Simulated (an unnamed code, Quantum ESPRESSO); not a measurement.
A Quantum ESPRESSO input for a self-consistent single point of In3Ge (P1, 8 atoms in the cell) (DFT, PBEsol, plane waves, GBRV 1.5 ultrasoft (PBESOL) pseudopotentials):

```fortran
&CONTROL
 calculation = 'scf'
 prefix = 'pwscf'
 outdir = './tmp/'
 pseudo_dir = './'
 tprnfor = .true.
 tstress = .true.
/
&SYSTEM
 ibrav = 0
 nat = 8
 ntyp = 2
 ecutwfc = 50
 ecutrho = 250
 occupations = 'smearing'
 smearing = 'gaussian'
 degauss = 0.0147
/
&ELECTRONS
 conv_thr = 1.0d-10
/
ATOMIC_SPECIES
In   114.8180  in_pbesol_v1.4.uspp.F.UPF
Ge    72.6300  ge_pbesol_v1.4.uspp.F.UPF
ATOMIC_POSITIONS {crystal}
In    0.355345000    0.167419000    0.751912000
In    0.637795000    0.825833000    0.254749000
In    0.161414000    0.331571000    0.256900000
In    0.836678000    0.661319000    0.761362000
In    0.830368000    0.178330000    0.744001000
In    0.188180000    0.845968000    0.248807000
Ge    0.660410000    0.333725000    0.246130000
Ge    0.329810000    0.655835000    0.736139000
K_POINTS {automatic}
3 3 4  0 0 0
CELL_PARAMETERS {angstrom}
   6.565416000     0.000000000     0.000000000
  -3.282708000     5.685818000     0.000000000
   0.000000000     0.000000000     5.215784000
```

### Question
Give the unnamed-code input for the same structure, mesh, smearing and functional.

### Answer
This is the input that was run; spellings and numerical settings could be chosen otherwise.

Unnamed-code input:
```yaml
# In3Ge
crystal:
  lattice:
    - [6.565416, 0.000000, 0.000000]
    - [-3.282708, 5.685818, 0.000000]
    - [0.000000, 0.000000, 5.215784]
  atoms:
    - { symbol: In, position_ang: [1.783400, 0.951914, 3.921811] }
    - { symbol: In, position_ang: [1.476421, 4.695536, 1.328716] }
    - { symbol: In, position_ang: [-0.028701, 1.885252, 1.339935] }
    - { symbol: In, position_ang: [3.322222, 3.760139, 3.971100] }
    - { symbol: In, position_ang: [4.866306, 1.013952, 3.880549] }
    - { symbol: In, position_ang: [-1.541586, 4.810020, 1.297724] }
    - { symbol: Ge, position_ang: [3.240345, 1.897500, 1.283761] }
    - { symbol: Ge, position_ang: [0.012425, 3.728958, 3.839542] }
basis:
  ecutwfc: 420.0 eV
kpoints:
  mp_grid:
    grid: [3, 3, 4]
hamiltonian:
  xc: pbesol
  pseudopotentials:
    paw: { folder: ./paw }
    kind: paw
scf:
  occupations:
    method: gaussian
    width: 0.2 eV
output:
  forces: true
  eigenvalues: true
  stress: true
```

Basis, cutoffs, solver keys and any potentials are the target program's own. This input uses DFT, PBEsol, plane waves, PAW files made with PBE.

The starting cell comes from a database of computed structures (which also holds hypothetical and non-ambient phases and stackings), without a prior relaxation at this level. Its lattice was rescaled by a random factor within 2.5 % of one. For this run, on top of that: atoms moved at random.
